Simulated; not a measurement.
**Converging shifted k-point meshes: BAs (R3m, 2 atoms in the cell)**

```
BAs
1.0
    0.00000     2.38283     2.38283
    2.38283     0.00000     2.38283
    2.38283     2.38283     0.00000
B As
1 1
Direct
  0.00606   0.00606   0.00606
  0.25000   0.25000   0.25000
```

Method of the run: PBE (plane waves, PAW).

Base settings: basis.ecutwfc = 420 eV; kpoints.mp_grid.grid = 9 9 9; hamiltonian.xc = pbe; hamiltonian.pseudopotentials = {kind: paw} (the program's default PAW files); scf.occupations.method = fermi_dirac; scf.occupations.width = 0.02 eV.

In this ladder: kpoints.mp_grid.shift = 0.5 0.5 0.5.

Shifted meshes do not hold Γ, so a gap read on them misses any band edge there.

Only quantities that move along the ladder and can be compared are tabulated.

The count of work is k-points × plane waves × bands × iterations; it is no time. 

The starting cell has typed, rounded lattice constants, without a prior relaxation at this level. Its lattice was rescaled by up to half a per cent. One atom was moved a little off its site on purpose. In the base run, with a pressure of about 4 GPa the cell is away from its equilibrium volume at this level. The program's pressure includes its estimate of the finite-basis (Pulay) stress.

Steps (kpoints.mp_grid.grid): 2 2 2; 3 3 3; 4 4 4; 5 5 5; 6 6 6; 7 7 7; 8 8 8; 9 9 9; 10 10 10; 11 11 11; 13 13 13; 14 14 14; 15 15 15; 17 17 17; 19 19 19; 21 21 21; 23 23 23; 26 26 26.

Task: What is the coarsest kpoints.mp_grid.grid that holds the free energy within 5 meV/atom of the last step, with all finer ones?

Result: 4 4 4, at 0.0061 of the last step's count of work; the step before is off by 7.5 meV/atom.

Task: What is the coarsest kpoints.mp_grid.grid that holds the forces within 0.02 eV/Å of the last step, with all finer ones?

Result: 4 4 4, at 0.0061 of the last step's count of work; the step before is off by 0.036 eV/Å.

```csv
kpoints.mp_grid.grid,free energy less the last step's (meV/atom),pressure (GPa),largest difference of a force vector from the last step's (eV/Å),gap on the mesh (eV),count of work / last
2 2 2,74.60,4.35,0.336,3.530,0.0012
3 3 3,7.54,4.01,0.036,2.484,0.0037
4 4 4,1.49,3.98,0.009,2.022,0.0061
5 5 5,0.53,3.97,0.011,1.748,0.012
6 6 6,0.25,3.98,0.008,1.592,0.017
7 7 7,0.13,3.98,0.005,1.461,0.027
8 8 8,0.07,3.98,0.003,1.327,0.037
9 9 9,0.03,3.98,0.001,1.287,0.052
10 10 10,0.02,3.98,0.001,1.216,0.067
11 11 11,0.01,3.98,0.000,1.165,0.089
13 13 13,0.00,3.98,0.000,1.103,0.14
14 14 14,0.00,3.98,0.000,1.097,0.17
15 15 15,0.00,3.98,0.000,1.073,0.21
17 17 17,0.00,3.98,0.000,1.058,0.30
19 19 19,0.00,3.98,0.000,1.032,0.41
21 21 21,0.00,3.98,0.000,1.012,0.54
23 23 23,0.00,3.98,0.000,1.001,0.71
26 26 26,0.00,3.98,0.000,0.991,1.0
```

Keys are those of the program.
